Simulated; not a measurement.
Take PbS in the rock salt structure (space group Fm-3m, No. 225; a = 5.903 Å) as the base. Axes: x, y, z lie along the cube axes.

Perturbation: biaxial strain −0.66 %, plane normal [001], relaxed out of plane (Cartesian); in-plane vectors clamped, the third vector and the atoms free.

Levels (PAW, earlier PAW set): PBEsol (420 eV, no SOC); r2SCAN (500 eV, no SOC); HSE06 (420 eV, spin-orbit coupling left out).

One geometry, relaxed with PBEsol, under each level:

```tsv
level	band gap	lowest conduction level above the VBM at special points	electron mass	pressure
PBEsol	0.15 eV	N 0.15 eV; P 2.04 eV; G 2.09 eV; R 2.09 eV	0.058 mₑ along k, 0.15 mₑ across (at N)	0.74 GPa
r2SCAN	0.51 eV	N 0.51 eV; P 2.37 eV; G 2.42 eV; R 2.42 eV	0.14 mₑ along k, 0.17 mₑ across (at N)	3.11 GPa
HSE06	…	…	–	–
```

Problem. Give the withheld HSE06 results.

Solution. 
- HSE06, band gap: 0.67 eV
- HSE06, lowest conduction level above the VBM at special points: N 0.67 eV; P 2.65 eV; G 2.70 eV; Γ 5.94 eV

Single points use the geometry relaxed with PBEsol. Their cutoffs differ, which shifts pressures a little. The hybrid gap comes from the SCF mesh plus the semilocal run's edge points and a few special points and is an upper bound. Spin-orbit coupling, missing from the scalar runs, can matter with Pb. Masses are band curvatures over ±0.01 Å⁻¹ around the edge. Along k means along the line from Γ to the band edge. Stability against distortions was not tested. The zero or small gap of PbS can change with the level of theory. k-point labels follow each cell's own Brillouin zone.
